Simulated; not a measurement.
One structure in several materials: (111) film, 1 layers, bare. Model cells with vacuum, each cut from its own PBE crystal and run as a single point (the forces on a flat one-atom layer vanish by symmetry); in-plane lattice held at the crystal's, smallest surface cell. Spin was allowed only where a name says so.

Candidates: Rh (fcc), spin-polarised, net moment 1.3 μB; Ca (fcc); Pt (fcc), spin-polarised, net moment 0.0 μB; Ag (fcc). Spin-orbit coupling is left out.

Task: Rank these by work function (lowest first), as the program with PBE gives it.

Result: Ca (fcc) (2.8 eV), Ag (fcc) (4.8 eV), Rh (fcc), spin-polarised, net moment 1.3 μB (5.6 eV), Pt (fcc), spin-polarised, net moment 0.0 μB (6.6 eV)
